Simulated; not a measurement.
# Rh2O3: element substitutions

Base system: Rh2O3 in the corundum structure (space group R-3c, No. 167; a = 5.1089 Å, c = 13.8218 Å (hexagonal axes)).

Each row replaces one element on all its sites; cell and atoms are relaxed.

Level of theory: PBEsol, PAW, 420 eV (without spin-orbit coupling).

Notes on the quantities. band gap: an upper bound: an edge found on the path is not a true extremum; the base alone.

```json
[
 {"change": "base", "band gap": "0.63 eV", "c/a ratio": "2.705", "lattice parameter a": "5.109 Å"},
 {"change": "Rh → As", "band gap": "2.79 eV", "c/a ratio": "2.037", "lattice parameter a": "6.176 Å"},
 {"change": "Rh → Pb", "band gap": "zero", "c/a ratio": "2.681", "lattice parameter a": "5.927 Å"},
 {"change": "O → N", "band gap": "zero", "c/a ratio": "2.889", "lattice parameter a": "4.959 Å"}
]
```

With Pb present, leaving out spin-orbit coupling can change the band edges. Whether these cells are dynamically stable was not tested. As relaxed here, As2O3, Pb2O3 and Rh2N3 are hypothetical phases, not in the database extracts checked. The final runs are not spin-polarised. As2O3 changed shape or symmetry markedly on relaxing and may have left the parent's structure type.
